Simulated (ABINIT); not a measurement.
Input and output of a self-consistent single point for AlInSb2 (P-4m2, 4 atoms in the cell) (ABINIT)

Method: PBEsol, norm-conserving pseudopotentials (PseudoDojo nc-sr-04 PBEsol standard) (plane waves; ABINIT).

Input:

```
# AlInSb2, PseudoDojo nc-sr-04 PBEsol standard
pp_dirpath "./"
pseudos "Al.upf, In.upf, Sb.upf"
acell 4.4205530000 4.4205530000 6.2281920000 Angstrom
rprim
         1.0000000000    0.0000000000    0.0000000000
         0.0000000000    1.0000000000    0.0000000000
         0.0000000000    0.0000000000    1.0000000000
natom 4
ntypat 3
znucl 13 49 51
typat 1 2 3 3
xred
         0.0000000000    0.0000000000    0.0000000000
         0.5000000000    0.5000000000    0.5000000000
         0.0000000000    0.5000000000    0.2333700000
         0.5000000000    0.0000000000    0.7666300000
ecut 40
occopt 3
tsmear 0.02 eV
nband 30
kptopt 1
ngkpt 4 4 3
nshiftk 1
shiftk 0 0 0
nstep 60
tolvrs 1.0e-11
prtwf 0
prtden 0
```

Output (repeated stretches shortened):

```
 Symmetries : space group P-4 m 2 (#115); Bravais tP (primitive tetrag.)

 -outvars: echo values of preprocessed input variables --------
            acell      8.3536345259E+00  8.3536345259E+00  1.1769577183E+01 Bohr
             ecut      4.00000000E+01 Hartree
              ixc     -116133
         kptrlatt        4    0    0      0    4    0      0    0    3
          kptrlen      3.34145381E+01
            natom           4
            nband          30
            ngfft          48      48      72
             nkpt          12
            nstep          60
             nsym           8
           ntypat           3
           occopt           3
          spgroup         115
           tolvrs      1.00000000E-11
           tsmear      7.34986508E-04 Hartree
            typat      1  2  3  3
             xred      0.0000000000E+00  0.0000000000E+00  0.0000000000E+00
                       5.0000000000E-01  5.0000000000E-01  5.0000000000E-01
                       0.0000000000E+00  5.0000000000E-01  2.3337000000E-01
                       5.0000000000E-01  0.0000000000E+00  7.6663000000E-01
            znucl       13.00000   49.00000   51.00000

== DATASET  1 ==================================================================

 Real(R)+Recip(G) space primitive vectors, cartesian coordinates (Bohr,Bohr^-1):
 R(1)=  8.3536345  0.0000000  0.0000000  G(1)=  0.1197084  0.0000000  0.0000000
 R(2)=  0.0000000  8.3536345  0.0000000  G(2)=  0.0000000  0.1197084  0.0000000
 R(3)=  0.0000000  0.0000000 11.7695772  G(3)=  0.0000000  0.0000000  0.0849648
 Unit cell volume ucvol=  8.2131887E+02 bohr^3
 Angles (23,13,12)=  9.00000000E+01  9.00000000E+01  9.00000000E+01 degrees

 getcut: wavevector=  0.0000  0.0000  0.0000  ngfft=  48  48  72
         ecut(hartree)=     40.000   => boxcut(ratio)=   2.01823

12 -116133 2 -1 1876                          pspcod,pspxc,lmax,lloc,mmax
     nproj     2     2     2     0

12 -116133 2 -1 1940                          pspcod,pspxc,lmax,lloc,mmax
     nproj     2     2     2     0

12 -116133 3 -1 1426                          pspcod,pspxc,lmax,lloc,mmax
     nproj     2     2     2     2

   6.25829222E+03                                ecore*ucvol(ha*bohr**3)

_setup2: Arith. and geom. avg. npw (full set) are    9926.438    9926.422

--- !BeginCycle
solver: {iscf: 7, nstep: 60, nline: 4, wfoptalg: 0, }
tolerances: {tolvrs: 1.00E-11, }
...

     iter   Etot(hartree)      deltaE(h)  residm     vres2
 ETOT  1  -247.53207074458    -2.475E+02 8.396E-01 6.731E+02
 ETOT  2  -250.06437498034    -2.532E+00 2.336E-02 5.491E+02
 ETOT  3  -250.13883791261    -7.446E-02 5.033E-03 8.927E+01
 ETOT  4  -250.14941687190    -1.058E-02 1.079E-02 8.609E+00
 ETOT  5  -250.15058750748    -1.171E-03 3.659E-03 4.028E-02
 ETOT  6  -250.15059751247    -1.000E-05 3.426E-03 2.873E-03
   [... 4 lines left out ...]
 ETOT 11  -250.15059815279    -2.419E-11 6.075E-04 1.995E-08
 ETOT 12  -250.15059815279    -3.752E-12 1.020E-03 2.030E-09
 ETOT 13  -250.15059815279     6.480E-12 5.807E-04 1.450E-10
 ETOT 14  -250.15059815279    -1.364E-12 8.528E-04 1.553E-11
 ETOT 15  -250.15059815280    -7.162E-12 4.493E-04 3.529E-13

 At SCF step   15       vres2   =  3.53E-13 < tolvrs=  1.00E-11 =>converged.

 Cartesian components of stress tensor (hartree/bohr^3)
  sigma(1 1)= -8.32836509E-05  sigma(3 2)=  0.00000000E+00
  sigma(2 2)= -8.32836509E-05  sigma(3 1)=  0.00000000E+00
  sigma(3 3)= -6.01374283E-05  sigma(2 1)=  0.00000000E+00

 ----iterations are completed or convergence reached----

 reduced coordinates (array xred) for    4 atoms
       0.000000000000      0.000000000000      0.000000000000
       0.500000000000      0.500000000000      0.500000000000
       0.000000000000      0.500000000000      0.233370000000
       0.500000000000      0.000000000000      0.766630000000
 cartesian forces (eV/Angstrom) at end:
    1     -0.00000000000000    -0.00000000000000     0.00000000000000
    2     -0.00000000000000    -0.00000000000000     0.00000000000000
    3     -0.00000000000000    -0.00000000000000    -0.06756174483570
    4     -0.00000000000000    -0.00000000000000     0.06756174483570
 frms,max,avg= 2.7581967E-02 6.7561745E-02   0.000E+00  0.000E+00  0.000E+00 e/A
 length scales=  8.353634525906  8.353634525906 11.769577183029 bohr
              =  4.420553000000  4.420553000000  6.228192000000 angstroms
 Fermi (or HOMO) energy (hartree) =   0.12199   Average Vxc (hartree)=  -0.34219
 Eigenvalues (hartree) for nkpt=  12  k points:
 kpt#   1, nband= 30, wtk=  0.02083, kpt=  0.0000  0.0000  0.0000 (reduced coord)
  -0.93827   -0.93827   -0.93801   -0.93791   -0.93787   -0.93787   -0.93753   -0.93747
  -0.93709   -0.93699   -0.42909   -0.42656   -0.42656   -0.42456   -0.42361   -0.29563
  -0.21829   -0.10837    0.01870    0.01870    0.10018    0.10785    0.10785    0.13567
   0.15328    0.15459    0.21876    0.21876    0.21998    0.32719
      occupation numbers for kpt#   1
   2.00000    2.00000    2.00000    2.00000    2.00000    2.00000    2.00000    2.00000
   2.00000    2.00000    2.00000    2.00000    2.00000    2.00000    2.00000    2.00000
   2.00000    2.00000    2.00000    2.00000    2.00000    2.00000    2.00000    0.00000
   0.00000    0.00000    0.00000    0.00000    0.00000    0.00000
 prteigrs : prtvol=0 or 1, do not print more k-points.

--- !EnergyTerms
comment             : Components of total free energy in Hartree
kinetic             :  1.48954779775890E+02
hartree             :  7.31282729694395E+01
xc                  : -6.58354343829653E+01
Ewald energy        : -1.35154914839950E+02
psp_core            :  7.61980811139479E+00
local_psp           : -1.69306890261119E+02
non_local_psp       : -1.09556219525474E+02
internal            : -2.50150598152784E+02
'-kT*entropy'       : -1.09139795564376E-11
total_energy        : -2.50150598152795E+02
total_energy_eV     : -6.80694394914432E+03
band_energy         : -2.39874797194780E+01
...

-Cartesian components of stress tensor (GPa)         [Pressure=  2.2233E+00 GPa]
- sigma(1 1)= -2.45028919E+00  sigma(3 2)=  0.00000000E+00
- sigma(2 2)= -2.45028919E+00  sigma(3 1)=  0.00000000E+00
- sigma(3 3)= -1.76930393E+00  sigma(2 1)=  0.00000000E+00

 Calculation completed.
```

The run converged in 15 iterations.

The starting cell comes from a database of computed structures (which also holds hypothetical and non-ambient phases and stackings), without a prior relaxation at this level. Its lattice was rescaled by a random factor within 2.5 % of one.

Cost on one core of a shared machine: roughly 5 min.
